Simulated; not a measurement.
A 49-atom cell of O interstitial started on S in monolayer 1H WS2, charge 0, off equilibrium (a step of a relaxation). The numbers are results of PBE, PAW (plane waves to 420 eV), not measurements. 3×3×1 Γ-centred k-points, no spin polarisation. The relaxation began from host sites, with small random moves. Other starts of this defect can end lower.

```
49
Lattice="12.750 0.000 0.000 -6.375 11.041 0.000 0.000 0.000 20.000" Properties=species:S:1:pos:R:3 pbc="T T T"
W     -0.029     1.859     9.994
S      1.597     0.922    11.503
S      1.593     0.920     8.458
W     -1.591     4.604    10.008
S     -0.001     3.683    11.580
S      0.001     3.699     8.427
W     -3.183     7.362    10.008
S     -1.594     6.441    11.581
S     -1.591     6.443     8.437
W     -4.781    10.089     9.995
S     -3.187     9.200    11.580
S     -3.173     9.194     8.427
W      3.217     1.857     9.991
S      4.780     0.922    11.581
S      4.796     0.913     8.426
W      1.595     4.601    10.008
S      3.188     3.680    11.581
S      3.188     3.698     8.426
W      0.001     7.361    10.012
S      1.595     6.439    11.582
S      1.595     6.445     8.440
W     -1.594    10.123    10.008
S     -0.002     9.203    11.581
S      0.003     9.201     8.441
W      6.376     1.837    10.008
S      7.968     0.921    11.583
S      7.969     0.918     8.439
W      4.778     4.604    10.008
S      6.375     3.682    11.579
S      6.373     3.680     8.439
W      3.189     7.361    10.012
S      4.782     6.441    11.583
S      4.780     6.443     8.437
W      1.594    10.123    10.012
S      3.190     9.203    11.581
S      3.186     9.201     8.440
W      9.561     1.836    10.010
S     11.158     0.922    11.581
S     11.142     0.913     8.427
W      7.968     4.601    10.008
S      9.562     3.681    11.579
S      9.563     3.679     8.440
W      6.371     7.362    10.008
S      7.969     6.440    11.578
S      7.969     6.441     8.439
W      4.782    10.122    10.007
S      6.376     9.201    11.581
S      6.362     9.193     8.427
O      1.609     0.930    13.025
```

Task: Which atoms (counted from 1) feel the largest forces, and how much energy is released by the end of this relaxation?

Result: 
```
atom     Fx     Fy     Fz  size (eV/Å)
----  -----  -----  -----  -----------
O49   -0.03  -0.02  -1.39         1.39
S2     0.00   0.02   1.02         1.02
W13   -0.02   0.01   0.18         0.18
W1     0.05  -0.01   0.15         0.16
W10    0.01   0.01   0.14         0.14
```
Relaxation lowers the energy by 0.029 eV.
